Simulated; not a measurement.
A self-consistent single point of PtSe2 (P3m1, 3 atoms in the cell) with the unnamed code.

Computed with PBE (plane waves, PAW; the unnamed code).

The change in words: lattice scaled by 0.98; kpoints.mp_grid.grid: 8 8 5 → 15 15 9. Reference geometry:
```
CELL_PARAMETERS angstrom
      1.85940    -3.22058     0.00000
      1.85940     3.22058     0.00000
      0.00000     0.00000     5.06476
ATOMIC_POSITIONS crystal
  Pt 0.00000 0.00000 0.00987
  Se 0.33333 0.66667 0.25500
  Se 0.66667 0.33333 0.74500
```

Reference input (self-consistent single point, DFT, PBE, plane waves, default PAW files): basis.ecutwfc = 420 eV; kpoints.mp_grid.grid = 8 8 5; hamiltonian.xc = pbe; hamiltonian.pseudopotentials = {kind: paw} (the program's default PAW files); scf.occupations.method = fermi_dirac; scf.occupations.width = 0.01 eV. This run's input differs from it in these lines:

Unnamed-code input:
```diff
@@ -3,5 +3,5 @@
   lattice:
-    - [1.859405, -3.220584, 0.000000]
-    - [1.859405, 3.220584, 0.000000]
-    - [0.000000, 0.000000, 5.064760]
+    - [1.822217, -3.156172, 0.000000]
+    - [1.822217, 3.156172, 0.000000]
+    - [0.000000, 0.000000, 4.963465]
   atoms:
@@ -14,3 +14,3 @@
   mp_grid:
-    grid: [8, 8, 5]
+    grid: [15, 15, 9]
 hamiltonian:
```

Output, abridged:

```
SCF iter   1: F=—  HF=-23462.005346 eV  |F-HF|=—  |Δ(HF+E_count)|=         —  Δρ=3.04e-3  dr2=3.45e-3  ethr=1.77e-3  ⟨swp⟩=6.1  Hψ=25228  notcnv=0
all-band conjugate gradients solve this SCF's bands
preconditioner: auto → LDOS
SCF iter   2: F=—  HF=-23462.006896 eV  |F-HF|=—  |Δ(HF+E_count)|=   1.55e-3  Δρ=1.10e-3  dr2=9.00e-4  ethr=6.90e-6  ⟨swp⟩=2.1  Hψ=11261  notcnv=0  defer=179
   [... lines left out ...]
SCF iter   3: F=—  HF=-23462.006646 eV  |F-HF|=—  |Δ(HF+E_count)|=   2.50e-4  Δρ=3.71e-4  dr2=3.17e-5  ethr=1.80e-6  ⟨swp⟩=2.0  Hψ=9058  notcnv=0  defer=179
SCF iter   4: F=—  HF=-23462.006671 eV  |F-HF|=—  |Δ(HF+E_count)|=   2.49e-5  Δρ=7.10e-5  dr2=2.87e-6  ethr=6.34e-8  ⟨swp⟩=2.0  Hψ=8937  notcnv=0  defer=179
SCF iter   5: F=—  HF=-23462.006672 eV  |F-HF|=—  |Δ(HF+E_count)|=   1.16e-6  Δρ=2.32e-5  dr2=3.49e-7  ethr=5.74e-9  ⟨swp⟩=2.0  Hψ=10578  notcnv=0  defer=179
SCF iter   6: F=-23462.006672 eV  HF=-23462.006672 eV  |F-HF|=2.81e-8  |Δ(HF+E_count)|=   1.29e-7  Δρ=8.96e-6  dr2=4.36e-8  ethr=2.00e-10  ⟨swp⟩=7.2  Hψ=27995  notcnv=0
SCF 1 converged in 6 iterations: F = -23462.006672 eV  dr2 = 4.36e-8
Free energy (F): -23462.006672 eV
Internal energy: -23462.006472 eV  (E = F + TS)
E sigma→0 (E₀):  -23462.006572 eV
Entropy (-TS):   -0.000201 eV (-0.067 meV/atom)
Fermi energy:    14.676202 eV
--- Forces (eV/Å), atoms counted from 1 ---
  atom   1  Pt    -0.00000000     0.00000000    -0.90850922
  atom   2  Se     0.00000000    -0.00000000     1.56883004
  atom   3  Se    -0.00000000     0.00000000    -0.66034457
--- Stress (GPa, compression-positive) ---
       18.026896       0.000000      -0.000000
        0.000000      18.026896      -0.000000
        0.000000      -0.000000      12.002003
  P = ⅓ Tr σ = 16.0186 GPa (160.186 kbar)
  The stress holds the Pulay correction. Without it, at fixed plane waves, as pw.x and ABINIT print it: P = 15.9827 GPa
```

The run converged in 6 iterations. Against the reference run the free energy rises by 80.5 meV/atom, the pressure goes from 6.12 to 16.02 GPa and the largest force goes from 0.792 to 1.569 eV/Å.

The starting cell has typed, rounded lattice constants, without a prior relaxation at this level. Its lattice was rescaled by up to half a per cent. One atom was moved a little off its site on purpose. For this run, on top of that: lattice scaled by 0.98. Spin-orbit coupling is off. Spin polarisation is off. With a pressure of about 16 GPa the cell is away from its equilibrium volume at this level. Forces in this geometry exceed 1 eV/Å. The unnamed code's pressure includes its estimate of the finite-basis (Pulay) stress.
